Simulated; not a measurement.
```yaml
crystal:
  lattice:
    - [3.26561, 0.00000, 0.00000]
    - [0.00000, 3.26561, 0.00000]
    - [0.00000, 0.00000, 29.95937]
  atoms:
    - { symbol: Be, position: [0.00000, 0.00000, 0.04802] }
    - { symbol: S, position: [0.50000, 0.00000, 0.09050] }
    - { symbol: Be, position: [0.50000, 0.50000, 0.13280] }
    - { symbol: S, position: [0.00000, 0.50000, 0.17508] }
    - { symbol: Be, position: [0.00000, 0.00000, 0.21736] }
    - { symbol: S, position: [0.50000, 0.00000, 0.25964] }
    - { symbol: Be, position: [0.50000, 0.50000, 0.30192] }
    - { symbol: S, position: [0.00000, 0.50000, 0.34420] }
    - { symbol: Be, position: [0.00000, 0.00000, 0.38648] }
    - { symbol: S, position: [0.50000, 0.00000, 0.42877] }
    - { symbol: Be, position: [0.50000, 0.50000, 0.47125] }
    - { symbol: S, position: [0.00000, 0.50000, 0.51277] }
    - { symbol: Zn, position: [0.00000, 0.00000, 0.56634] }
    - { symbol: O, position: [0.50000, 0.00000, 0.60509] }
    - { symbol: Zn, position: [0.50000, 0.50000, 0.64407] }
    - { symbol: O, position: [0.00000, 0.50000, 0.68237] }
    - { symbol: Zn, position: [0.00000, 0.00000, 0.72111] }
    - { symbol: O, position: [0.50000, 0.00000, 0.75964] }
    - { symbol: Zn, position: [0.50000, 0.50000, 0.79816] }
    - { symbol: O, position: [0.00000, 0.50000, 0.83691] }
    - { symbol: Zn, position: [0.00000, 0.00000, 0.87521] }
    - { symbol: O, position: [0.50000, 0.00000, 0.91418] }
    - { symbol: Zn, position: [0.50000, 0.50000, 0.95293] }
    - { symbol: S, position: [0.00000, 0.50000, 0.00650] }
```

The numbers are results of PBE (plane waves to 420 eV, PAW), not measurements. No spin–orbit coupling; PBE gaps are too small against experiment. Its k-point mesh 7×7×1, Fermi–Dirac width 0.01 eV.

### Question
This cell holds two materials in layers. Name them, and give its gap.

### Answer
A (001) superlattice of 6 double layers of BeS and 6 of ZnO (both in the zinc blende type), in-plane lattice that of ZnO; the last plane of ZnO is replaced by that of BeS, so both interfaces are alike; the cell holds Be6S7Zn6O5 (ZnO held in this type, which need not be the stable form).
```
Quantity                                                                                              Value
----------------------------------------------------------------------  -----------------------------------
strain of bulk BeS held on this lattice, in plane and along the normal                -5.29 %, then +3.93 %
PBE gap of the superlattice over the mesh and listed points off it      closed, bands overlapping by 0.1 eV
```
